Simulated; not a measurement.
## A computed series for InAs: thickness series

The parent structure is InAs in the zinc blende structure (space group F-43m, No. 216; a = 6.1866 Å). Axes: x, y, z lie along the cube axes.

Free-standing slabs (2 atom(s) a layer) normal to [110] with 15 Å of vacuum; in-plane cell held at bulk.

All numbers come from PBE, scalar-relativistic without spin-orbit coupling, earlier PAW set.

Notes on the quantities. excess energy per area of both faces: slab less bulk energy over the cell's area: twice a surface energy; uncertain by up to 0.08 J/m².

| variant | shortest interatomic distance | gap character | thickness between the outermost nuclei | excess energy per area of both faces |
|---|---|---|---|---|
| base | 2.679 Å | – | – | – |
| 1 layer | 2.497 Å | – | – | – |
| 2 layers | [?] | indirect, Γ → Γ–Z (83 % along) | 2.75 Å | [?] |
| 3 layers | 2.653 Å | [?] | 4.87 Å | 0.96 J/m² |
| 4 layers | 2.646 Å | direct at Γ | 7.12 Å | 0.87 J/m² |
| 5 layers | 2.646 Å | direct at Γ | 9.25 Å | 0.90 J/m² |
| 6 layers | 2.648 Å | direct at Γ | 11.47 Å | 0.9 J/m² |
| 7 layers | 2.646 Å | direct at Γ | 13.64 Å | 0.9 J/m² |

**Question.** What belongs in the blanks?

**Answer.** 
- 2 layers, shortest interatomic distance: 2.623 Å
- 2 layers, excess energy per area of both faces: 0.72 J/m²
- 3 layers, gap character: indirect, Γ → X

The excess energy carries the mismatch between the slab's and the bulk's meshes. No phonon test of stability was made. The final runs are not spin-polarised. Labels are those of the standard path for the cell's own space group.
